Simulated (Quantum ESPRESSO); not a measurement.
Quantum ESPRESSO run on LaAlO3 (R-3c, 10 atoms in the cell): self-consistent single point

Computed with PBE, GBRV 1.5 ultrasoft (PBE) pseudopotentials (plane waves; Quantum ESPRESSO).

Input as run:

```fortran
&CONTROL
 calculation = 'scf'
 prefix = 'LaAlO3'
 outdir = './out'
 pseudo_dir = './'
 tprnfor = .true.
 tstress = .true.
/
&SYSTEM
 ibrav = 0
 nat = 10
 ntyp = 3
 ecutwfc = 40
 ecutrho = 200
 occupations = 'smearing'
 smearing = 'fd'
 degauss = 0.0036749
/
&ELECTRONS
 conv_thr = 1e-10
 mixing_beta = 0.7
/
ATOMIC_SPECIES
La   138.9055  la_pbe_v1.uspp.F.UPF
Al    26.9815  al_pbe_v1.uspp.F.UPF
O     15.9990  o_pbe_v1.2.uspp.F.UPF
CELL_PARAMETERS {angstrom}
   2.6813948917     1.5481040625     4.3641370000
  -2.6813948917     1.5481040625     4.3641370000
   0.0000000000    -3.0962081250     4.3641370000
ATOMIC_POSITIONS {bohr}
La    0.0000000000    0.0000000000    6.1852677753
La    0.0000000000    0.0000000000   18.5558033258
Al    0.0000000000    0.0000000000    0.0000000000
Al    0.0000000000    0.0000000000   12.3705355505
O     2.6943301344   -1.1842686961   14.4322914756
O    -2.6943301344    1.1842686961   10.3087796254
O    -0.3215582915    2.9254926906   14.4322914756
O     0.3215582915   -2.9254926906   10.3087796254
O    -2.3727718429   -1.7412239945   14.4322914756
O     2.3727718429    1.7412239945   10.3087796254
K_POINTS {automatic}
7 7 7  0 0 0
```

Log, with long lists cut:

```
     Message from routine setup:
     using ibrav=0 with symmetry is DISCOURAGED, use correct ibrav instead
     G-vector sticks info
     --------------------
     sticks:   dense  smooth     PW     G-vecs:    dense   smooth      PW
     Sum        1413    1135    349                35029    25113    4159

     bravais-lattice index     =            0
     lattice parameter (alat)  =      10.1117  a.u.
     unit-cell volume          =     733.5119 (a.u.)^3
     number of atoms/cell      =           10
     number of atomic types    =            3
     number of electrons       =        64.00
     number of Kohn-Sham states=           38
     kinetic-energy cutoff     =      40.0000  Ry
     charge density cutoff     =     200.0000  Ry
     scf convergence threshold =      1.0E-10
     mixing beta               =       0.7000
     number of iterations used =            8  plain     mixing
     Exchange-correlation= SLA  PW   PBE  PBE
                           (   1   4   3   4   0   0   0)

     crystal axes: (cart. coord. in units of alat)
               a(1) = (   0.501110   0.289316   0.815588 )
               a(2) = (  -0.501110   0.289316   0.815588 )
               a(3) = (   0.000000  -0.578632   0.815588 )

     reciprocal axes: (cart. coord. in units 2 pi/alat)
               b(1) = (  0.997784  0.576071  0.408703 )
               b(2) = ( -0.997784  0.576071  0.408703 )
               b(3) = (  0.000000 -1.152142  0.408703 )

     ./la_pbe_v1.uspp.F.UPF
     Pseudo is Ultrasoft + core correction, Zval = 11.0
     Using radial grid of  995 points,  8 beta functions with:
     Q(r) pseudized with  8 coefficients,  rinner =    1.700   1.700   1.700
                                                       1.700   1.700   1.700
                                                       1.700

     ./al_pbe_v1.uspp.F.UPF
     Pseudo is Ultrasoft + core correction, Zval =  3.0
     Using radial grid of  893 points,  3 beta functions with:
     Q(r) pseudized with  8 coefficients,  rinner =    0.900   0.900   0.900
                                                       0.900   0.900

     ./o_pbe_v1.2.uspp.F.UPF
     Pseudo is Ultrasoft + core correction, Zval =  6.0
     Using radial grid of  737 points,  5 beta functions with:
     Q(r) pseudized with  8 coefficients,  rinner =    0.900   0.900   0.900
                                                       0.900   0.900

     atomic species   valence    mass     pseudopotential
     La               11.00   138.90550     La( 1.00)
     Al                3.00    26.98150     Al( 1.00)
     O                 6.00    15.99900     O ( 1.00)

     12 Sym. Ops., with inversion, found ( 6 have fractional translation)

   Cartesian axes

     site n.     atom                  positions (alat units)
         1        La     tau(   1) = (   0.0000000   0.0000000   0.6116913  )
         2        La     tau(   2) = (   0.0000000   0.0000000   1.8350739  )
         3        Al     tau(   3) = (   0.0000000   0.0000000   0.0000000  )
         4        Al     tau(   4) = (   0.0000000   0.0000000   1.2233826  )
         5        O      tau(   5) = (   0.2664555  -0.1171181   1.4272797  )
         6        O      tau(   6) = (  -0.2664555   0.1171181   1.0194855  )
         7        O      tau(   7) = (  -0.0318005   0.2893162   1.4272797  )
         8        O      tau(   8) = (   0.0318005  -0.2893162   1.0194855  )
         9        O      tau(   9) = (  -0.2346550  -0.1721981   1.4272797  )
        10        O      tau(  10) = (   0.2346550   0.1721981   1.0194855  )

     number of k points=    44  Fermi-Dirac smearing, width (Ry)=  0.0037
                       cart. coord. in units 2pi/alat
        k(    1) = (   0.0000000   0.0000000   0.0000000), wk =   0.0058309
        k(    2) = (   0.0000000  -0.1645917   0.0583861), wk =   0.0349854
        k(    3) = (   0.0000000  -0.3291834   0.1167723), wk =   0.0349854
   [... 41 lines left out ...]

     Dense  grid:    35029 G-vectors     FFT dimensions: (  48,  48,  48)

     Smooth grid:    25113 G-vectors     FFT dimensions: (  48,  48,  48)

     Initial potential from superposition of free atoms

     starting charge      63.9309, renormalised to      64.0000

     negative rho (up, down):  1.389E-01 0.000E+00

     Self-consistent Calculation

     iteration #  1     ecut=    40.00 Ry     beta= 0.70
     Davidson diagonalization with overlap
     ethr =  1.00E-02,  avg # of iterations =  2.0

     negative rho (up, down):  1.387E-01 0.000E+00

     total energy              =    -412.69587553 Ry
     estimated scf accuracy    <       2.37558372 Ry

     iteration #  2     ecut=    40.00 Ry     beta= 0.70
     Davidson diagonalization with overlap
     ethr =  3.71E-03,  avg # of iterations =  5.6

     negative rho (up, down):  3.818E-02 0.000E+00

     total energy              =    -412.10550691 Ry
     estimated scf accuracy    <       7.14377179 Ry

     iteration #  3     ecut=    40.00 Ry     beta= 0.70
     Davidson diagonalization with overlap
     ethr =  3.71E-03,  avg # of iterations =  7.0

     negative rho (up, down):  5.991E-02 0.000E+00

     total energy              =    -413.87461228 Ry
     estimated scf accuracy    <       0.15502925 Ry

   [... 10 blocks of this kind left out ...]

     iteration # 14     ecut=    40.00 Ry     beta= 0.70
     Davidson diagonalization with overlap
     ethr =  4.55E-11,  avg # of iterations =  1.5

     negative rho (up, down):  1.028E-01 0.000E+00

     total energy              =    -413.87594136 Ry
     estimated scf accuracy    <          9.0E-09 Ry

     iteration # 15     ecut=    40.00 Ry     beta= 0.70
     Davidson diagonalization with overlap
     ethr =  1.41E-11,  avg # of iterations =  3.3

     negative rho (up, down):  1.028E-01 0.000E+00

     End of self-consistent calculation

          k = 0.0000 0.0000 0.0000 (  3131 PWs)   bands (ev):

   -18.7429 -18.4914  -6.4560  -5.2518  -5.2518  -5.1553  -4.6400  -4.6400
    -2.9008  -2.6674  -2.6674  -2.2814  -2.2240  -2.2240   4.0999   7.2189
     7.2189   7.2696   9.2936   9.2990   9.2990  10.0728  10.1394  10.1394
    10.1692  10.1692  11.3052  11.3441  11.3441  11.4324  11.4324  11.4814
    15.4737  15.4737  16.4369  16.4370  16.4489  16.5796

          k = 0.0000-0.1646 0.0584 (  3131 PWs)   bands (ev):

   -18.7286 -18.5020  -6.5012  -5.4943  -5.2507  -5.1845  -4.6919  -4.6668
    -2.7977  -2.6425  -2.4422  -2.1763  -2.1481  -2.0814   4.2789   6.9609
     7.3187   7.3652   9.0165   9.2456   9.2463   9.7443   9.8871  10.0352
    10.1066  10.2191  10.9775  11.2409  11.2428  11.3007  11.4209  11.4417
    15.6543  15.6806  16.4231  16.4259  16.4467  16.5522

   [... 42 blocks of this kind left out ...]

     the Fermi energy is    13.7144 ev

!    total energy              =    -413.87594137 Ry
     estimated scf accuracy    <          8.7E-11 Ry
     smearing contrib. (-TS)   =      -0.00000000 Ry
     internal energy E=F+TS    =    -413.87594137 Ry

     The total energy is F=E-TS. E is the sum of the following terms:
     one-electron contribution =     -10.46563890 Ry
     hartree contribution      =      54.59603338 Ry
     xc contribution           =    -152.29299616 Ry
     ewald contribution        =    -305.71333969 Ry

     convergence has been achieved in  15 iterations

     negative rho (up, down):  1.028E-01 0.000E+00

     Forces acting on atoms (cartesian axes, Ry/au):

     atom    1 type  1   force =     0.00000000    0.00000000    0.00000000
     atom    2 type  1   force =     0.00000000   -0.00000000   -0.00000000
     atom    3 type  2   force =     0.00000000    0.00000000   -0.00000000
     atom    4 type  2   force =     0.00000000    0.00000000    0.00000000
     atom    5 type  3   force =     0.00054245    0.00093955    0.00000000
     atom    6 type  3   force =    -0.00054245   -0.00093955   -0.00000000
     atom    7 type  3   force =    -0.00108490    0.00000000    0.00000000
     atom    8 type  3   force =     0.00108490   -0.00000000    0.00000000
     atom    9 type  3   force =     0.00054245   -0.00093955   -0.00000000
     atom   10 type  3   force =    -0.00054245    0.00093955    0.00000000

     Total force =     0.002657     Total SCF correction =     0.000002

     negative rho (up, down):  1.028E-01 0.000E+00
          total   stress  (Ry/bohr**3)                   (kbar)     P=       55.56
   0.00038124  -0.00000000   0.00000000           56.08       -0.00        0.00
   0.00000000   0.00038124   0.00000000            0.00       56.08        0.00
  -0.00000000   0.00000000   0.00037050           -0.00        0.00       54.50

   JOB DONE.
```

The run converged in 15 iterations.

The starting cell comes from a database of computed structures (which also holds hypothetical and non-ambient phases and stackings), without a prior relaxation at this level. With a pressure of about 6 GPa the cell is away from its equilibrium volume at this level.

Cost on one core of a shared machine: roughly 3 min.
